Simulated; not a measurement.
AlN in the wurtzite type, held in plane at the (0001) lattices named and relaxed along the normal at PBE; tensile side. Left out are strains over 5 %, unequal in-plane strains and gaps under 0.1 eV.

Computed with PBE (plane waves to 420 eV, PAW). Spin–orbit coupling is left out; PBE gaps are too small against experiment.

| in-plane lattice of | in-plane strain (%) | PBE gap (eV) |
|---|---|---|
| GaN -2 % | 0.7500 | 3.88 |
| GaN -1 % | 1.780 | withheld |
| GaN | 2.810 | 3.48 |
| GaN +1 % | 3.840 | 3.29 |
| GaN +2 % | 4.870 | 3.10 |

Task: Fit y = a + b x to the rows shown by least squares, with x the second column and y the third, and predict the withheld row.

Result: The fit gives a = 4.019 and b = -0.189. At x = 1.780 it predicts 3.68; the run gives 3.68, a miss of 0.00.
